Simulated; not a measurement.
This input is the reference run, Ba$_{3}$PbO in the anti-perovskite structure (space group Pm-3m, No. 221), computed with PBEsol, no spin-orbit coupling:

Input:
```yaml
crystal:
  lattice:
    - [5.4131108834, 0, 0]
    - [0, 5.4131108834, 0]
    - [0, 0, 5.4131108834]
  atoms:
    - { symbol: Ba, position: [0.5, 0, 0.5] }
    - { symbol: Ba, position: [0, 0.5, 0.5] }
    - { symbol: Ba, position: [0.5, 0.5, 0] }
    - { symbol: Pb, position: [0, 0, 0] }
    - { symbol: O, position: [0.5, 0.5, 0.5] }
basis: { ecutwfc: 420, ecutrho_ratio: 4, xc_grid: 2, fft_grid_basis: typed }
kpoints: { mp_grid: { grid: [9, 9, 9] } }
hamiltonian:
  xc: pbesol
  dispersion: none
  pseudopotentials: { kind: paw }
scf: { occupations: { method: fermi_dirac, width: 0.05 }, convergence: { dr2_threshold: 0.0000000005 } }
output: { forces: true, stress: true }
```

### Question
Write the input for this change: the cell is scaled by 1.0099 in all directions, atoms relaxed at fixed cell.

### Answer
Input:
```yaml
crystal:
  lattice:
    - [5.4667006811, 0, 0]
    - [0, 5.4667006811, 0]
    - [0, 0, 5.4667006811]
  atoms:
    - { symbol: Ba, position: [0.5, 0, 0.5] }
    - { symbol: Ba, position: [0, 0.5, 0.5] }
    - { symbol: Ba, position: [0.5, 0.5, 0] }
    - { symbol: Pb, position: [0, 0, 0] }
    - { symbol: O, position: [0.5, 0.5, 0.5] }
basis: { ecutwfc: 420, ecutrho_ratio: 4, xc_grid: 2, fft_grid_basis: typed }
kpoints: { mp_grid: { grid: [9, 9, 9] } }
hamiltonian:
  xc: pbesol
  dispersion: none
  pseudopotentials: { kind: paw }
scf: { occupations: { method: fermi_dirac, width: 0.05 }, convergence: { dr2_threshold: 0.0000000005 } }
relax: { f_tol: 0.005, max_steps: 50 }
output: { forces: true, stress: true }
checkpoint: { write: state.ck, write_every: 1000 }
```
This is the input that was run.

The cells carry an imposed strain or load. Whether these cells are dynamically stable was not tested. All final runs are without spin polarisation.
